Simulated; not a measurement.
**Worked sum: formation energy of Zn3N2 (anti-bixbyite, Ia-3) from the elements**

This concerns the formation energy of Zn3N2 (anti-bixbyite, Ia-3) from the elements. Reaction: 3 Zn (hcp) + N2 (gas) → Zn3N2 (anti-bixbyite). Negative: the products are lower in energy. The value is per atom of the solid.

Zn3N2 (anti-bixbyite, Ia-3), 40 atoms in the cell; this is a cell from a database of computed structures that this text hasn't matched to a measured one. Conventional cell: a = b = c = 9.8391 Å, α = β = γ = 90.00°.

Setting: static, neutral cells (PAW) whose structures rest at the PBE level. The program runs with its default PAW set. Other levels take these structures. The lattices are those relaxed with PBE, so at other levels the solids can be strained, which adds to the spread. Larger cells are relaxed from a start prepared with the learned potential CHGNet, on a coarser mesh till forces fall under 0.03 eV/Å, which some starts already meet. A dispersion term (D3(BJ), or D4 for r2SCAN) was computed beside these levels and is taken off wherever the name lacks it.

Total energies of the cells in eV, at zero smearing width. They compare only within one column; the weights balance every element.

```tsv
cell	atoms	weight	PBE	PBE+D3(BJ)
Zn3N2 (anti-bixbyite)	40	+1	-85795.61409	-85807.46610
Zn (hcp)	2	−12	-6638.06094	-6638.86478
N2 (gas)	2	−8	-768.02626	-768.03814
```

PBE: (-85795.61409) − 12 × (-6638.06094) − 8 × (-768.02626) = 5.327 eV; dividing by 40 atoms gives 0.13 eV/atom.

PBE+D3(BJ): (-85807.46610) − 12 × (-6638.86478) − 8 × (-768.03814) = 3.216 eV; dividing by 40 atoms gives 0.08 eV/atom.

What follows from the PBE value: A formula unit of Zn3N2 has 5 atoms, so it forms with 0.1332 × 5 = 0.666 eV, or 64.3 kJ/mol at 96.485 kJ/mol per eV.
